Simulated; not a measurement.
# Migration barriers: interstitial H in wurtzite AlN, charge state -1

Defect: interstitial H in wurtzite AlN, charge state -1. All values below come from PBE, PAW (plane waves to 420 eV).

192-site cell at the relaxed PBE lattice, the Γ point alone, smearing 0.01 eV, spin-restricted, no finite-size correction. No zero-point or tunnelling terms. The charge state is imposed; whether it is stable for some Fermi level was not computed. Sites that were not tried may lie lower.

Barriers: single points on a 2×2×2 k-point mesh shifted by half a step along c at the bands' geometries.

| Route | Start site over the lowest site run (eV) | Hop (Å) | Forward barrier (eV) | Backward barrier (eV) | Neighbours at the start | Neighbours at the saddle | Saddle order | Forward, on the band's own sampling (eV) |
|---|---|---|---|---|---|---|---|---|
| a direct jump of one H atom | 0.00 | 2.51 | 1.75 | 1.75 | 3 Al at 1.77; 6 N at 2.29 Å | 2 Al at 1.84, Al at 1.85; 3 N at 2.04 Å | not checked, on a symmetry element | 1.71 |

Paths come from nudged elastic bands with a climbing image.  A band can be held on a symmetry element, so unchecked saddle points there may be too high.

The whole set of runs took around 4 core-hours (rough).
